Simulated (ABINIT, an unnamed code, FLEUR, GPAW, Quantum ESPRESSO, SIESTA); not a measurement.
## Code comparison for GaN (P6_3mc, 4 atoms in the cell)

Self-consistent single point, at a second geometry (lattice scaled by 0.98). First geometry:

```
GaN
1.0
    3.12037     0.00000     0.00000
   -1.56018     2.70232     0.00000
    0.00000     0.00000     5.08072
Ga N
2 2
Direct
  0.66667   0.33333   0.49908
  0.33333   0.66667   0.99908
  0.66667   0.33333   0.87592
  0.33333   0.66667   0.37592
```

Shared settings, as the unnamed code writes them: kpoints.mp_grid.grid = 10 10 5; scf.occupations.method = fixed. Potentials and cutoffs stand in the table.

```json
[
 {"code": "ABINIT", "model": "PBE, PAW (JTH v2.0 PBE PAW)", "ΔF from the first geometry (meV/atom)": "113.7", "pressure (GPa)": "37.98", "largest force (eV/Å)": "0.038", "gap on the mesh (eV)": "2.728", "cutoff": "26 Ha"},
 {"code": "FLEUR", "model": "PBE, all-electron FLAPW (FLEUR), scalar-relativistic valence", "ΔF from the first geometry (meV/atom)": "112.9", "pressure (GPa)": "–", "largest force (eV/Å)": "–", "gap on the mesh (eV)": "2.722", "cutoff": "Kmax 4.8 1/bohr"},
 {"code": "Quantum ESPRESSO", "model": "PBE, PseudoDojo standard norm-conserving (PBE) pseudopotentials", "ΔF from the first geometry (meV/atom)": "111.4", "pressure (GPa)": "37.48", "largest force (eV/Å)": "0.036", "gap on the mesh (eV)": "2.797", "cutoff": "85 Ry"},
 {"code": "unnamed code", "model": "PBE, default PAW files", "ΔF from the first geometry (meV/atom)": "110.2", "pressure (GPa)": "36.60", "largest force (eV/Å)": "0.036", "gap on the mesh (eV)": "2.734", "cutoff": "default"},
 {"code": "GPAW", "model": "PBE, GPAW PAW datasets PBE (gpaw-data 1.0.1)", "ΔF from the first geometry (meV/atom)": "164.6", "pressure (GPa)": "–", "largest force (eV/Å)": "0.042", "gap on the mesh (eV)": "2.895", "cutoff": "900 eV"},
 {"code": "SIESTA", "model": "GGA PBE, numerical atomic orbitals DZP, PseudoDojo PBE standard norm-conserving potentials (rewritten from UPF to PSML)", "ΔF from the first geometry (meV/atom)": "122.1", "pressure (GPa)": "41.07", "largest force (eV/Å)": "0.053", "gap on the mesh (eV)": "2.849", "cutoff": "grid 400 Ry"}
]
```

For the unnamed code (by 0.5 GPa) the energy change implies a higher mean pressure, against the two pressures, than for the other programs: a sign of finite-basis (Pulay) stress.

A dash marks a value that a program does not give, or that is left out as unsure.

Gaps are read on the mesh.

The spread over the programs that give each value: ΔF from the first geometry within 54.4 meV/atom; pressure within 4.47 GPa; largest force within 0.017 eV/Å; gap on the mesh within 0.173 eV.

SIESTA uses small atom-centred bases, whose incompleteness enters pressures, forces and empty levels differently from a plane-wave cutoff. FLEUR treats all electrons, but the usual bases taken here (sphere radii, linearisation, local orbitals, empty states) were not tested for convergence, so the values are no reference for the others. The unnamed code's pressure is given at a fixed set of plane waves, as the other plane-wave codes print theirs; with its correction for the finite basis it is 37.17 GPa (the shift of 0.57 GPa shows how far the cutoff is from converged). The pressure of GPAW is left out: its cutoff lies under the one at which its stress was checked. In the pressure, SIESTA (by 3.59) lies more than 1 GPa from the median of the plane-wave programs. In the gap, GPAW (by 0.129) lies more than 0.12 eV from the median of the plane-wave programs.

The starting cell comes from a database of computed structures (which also holds hypothetical and non-ambient phases and stackings), without a prior relaxation at this level. Its lattice was rescaled by a random factor within 2.5 % of one. For this run, on top of that: lattice scaled by 0.98.

Left out of this page: CP2K (unsound by tests on forces, stress, charge or solver warnings).

Keys are those of the unnamed code.
